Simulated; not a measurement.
The reference is HgTe in the zinc blende structure (space group F-43m, No. 216; a = 6.573 Å).

All numbers come from r2SCAN, PAW, 500 eV (scalar-relativistic without spin-orbit coupling).

For the base:

- Pressure: 0.0 GPa
- Band gap: zero

One thing is altered: every lattice vector is shortened by 0.50 %, atoms relaxed at fixed cell.

### Question
What does the calculation give for the energy relative to the base, pressure and band gap after the change?

### Answer
The energy increases by 1.0 meV/atom; the pressure goes from zero to 0.6 GPa; the band gap stays zero.

Spin-orbit coupling, missing from the scalar runs, can matter with Hg and Te. The cells carry an imposed strain or load. Whether these cells are dynamically stable was not tested. All final runs are without spin polarisation. The zero gap is a property of the material: HgTe is a semimetal with inverted bands, whose highest filled and lowest empty levels touch at Γ by the cubic symmetry, which a uniform compression keeps.
